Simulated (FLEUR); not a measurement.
## Short convergence ladders for Al2Cu (I4mm, 3 atoms in the cell)

```
Al2Cu
1.0
   -2.02018     2.02018     2.83684
    2.02018    -2.02018     2.83684
    2.02018     2.02018    -2.83684
Al Cu
2 1
Direct
  0.75000   0.25000   0.50000
  0.25000   0.75000   0.50000
  0.50881   0.50881   0.00000
```

Base method: LDA (Perdew-Zunger), all-electron FLAPW (FLEUR), scalar-relativistic valence in FLEUR.

Base settings: Kmax = 3.9 1/bohr; GmaxXC = 15.6 1/bohr; xcFunctional = pz; jspins = 1; l_soc = F; mode = hist; fermiSmearingEnergy = 0.00367493 Htr; mesh (inpgen div1-3) = 5 5 5; inpgen gamma flag = false; Gmax = 15.6 1/bohr.

Core times come from one kind of shared machine, to one figure; runs under 30 s give none.

**The k-point mesh**

Moved along: kpt_gamma.

Only quantities that move along the ladder and can be compared are tabulated.

| kpt_div | free energy less the last step's (meV/atom) | largest difference of a force vector from the last step's (eV/Å) | core time / last (rough) |
|---|---|---|---|
| 2 2 2 | 593.57 | 0.029 | – |
| 4 4 4 | 21.85 | 0.015 | – |
| 5 5 5 | -2.29 | 0.007 | 0.4 |
| 7 7 7 | 1.90 | 0.003 | 0.6 |
| 9 9 9 | 1.88 | 0.005 | 0.9 |
| 10 10 10 | 0.00 | 0.000 | 1 |

Coarsest kpt_div that holds the forces within 0.01 eV/Å of the last step, with all finer ones: 5 5 5, at about 0.4 of the last step's time; the step before is off by 0.015 eV/Å.

Coarsest kpt_div that holds the free energy within 5 meV/atom of the last step, with all finer ones: 5 5 5, at about 0.4 of the last step's time; the step before is off by 22 meV/atom.

**The k-point mesh at a smearing width of 0.05 eV**

In this ladder: fermiSmearingEnergy = 0.00183747 Htr. Moved along: kpt_gamma.

The second cell is the first with its lattice scaled by 0.98.

Only quantities that move along the ladder and can be compared are tabulated.

| kpt_div | free energy less the last step's (meV/atom) | energy of the compressed cell less the first (meV/atom) | largest difference of a force vector from the last step's (eV/Å) | core time / last (rough) |
|---|---|---|---|---|
| 4 4 4 | 24.08 | 9.03 | 0.015 | – |
| 6 6 6 | 0.15 | 11.26 | 0.002 | 0.2 |
| 9 9 9 | 3.46 | 12.08 | 0.008 | 0.4 |
| 10 10 10 | -0.95 | 12.05 | 0.002 | 0.4 |
| 15 15 15 | 0.00 | 11.90 | 0.000 | 1 |

Coarsest kpt_div that holds the forces within 0.01 eV/Å of the last step, with all finer ones: 6 6 6, at about 0.2 of the last step's time; the step before is off by 0.015 eV/Å.

Coarsest kpt_div that holds the free energy within 5 meV/atom of the last step, with all finer ones: 6 6 6, at about 0.2 of the last step's time; the step before is off by 24 meV/atom.

Coarsest kpt_div that holds the energy of the compressed cell less the first within 1 meV/atom of the last step, with all finer ones: 6 6 6, at about 0.2 of the last step's time; the step before is off by 2.9 meV/atom.

The energy difference between the two cells stays within 1 meV/atom of the last step's from 6 6 6 on, the total only from 10 10 10 on: much of the error is common to both cells and cancels.

**The width of Fermi-Dirac smearing**

In this ladder: kpt_div = 8 8 8; kpt_gamma = true.

Narrow widths need finer meshes than wide ones, so the last steps can hold mesh noise.

Only quantities that move along the ladder and can be compared are tabulated; pressure and forces are left out, as mesh noise rules them at narrow widths.

| fermiSmearingEnergy | free energy less the last step's (meV/atom) | energy extrapolated to zero width less the last step's (meV/atom) | core time / last (rough) |
|---|---|---|---|
| 0.0367493 Htr | -535.58 | 73.57 | 1 |
| 0.0183747 Htr | -113.48 | 6.00 | 1 |
| 0.0110248 Htr | -36.12 | 1.78 | 1 |
| 0.00367493 Htr | 0.00 | 0.00 | 1 |

Widest fermiSmearingEnergy that holds the energy extrapolated to zero width within 2 meV/atom: not settled: the last two steps still differ by 1.8 meV/atom, over half the tolerance, so the ladder does not show it.

Widest fermiSmearingEnergy that holds the free energy within 5 meV/atom: not settled: the last two steps still differ by 36 meV/atom, over half the tolerance, so the ladder does not show it.

The extrapolation to zero width removes most of the smearing's effect on the energy.

On the base run: the starting cell comes from a database of computed structures (which also holds hypothetical and non-ambient phases and stackings), without a prior relaxation at this level. Its lattice was rescaled by up to half a per cent. One atom was moved a little off its site on purpose. Spin polarisation is off. Values depend on the basis (sphere radii, cutoffs, local orbitals), which need not be converged.

Left out of this page: 1 run of the series failed or unconverged; 1 run of the series outside the window shown, repeating another row's setting, or not comparable.
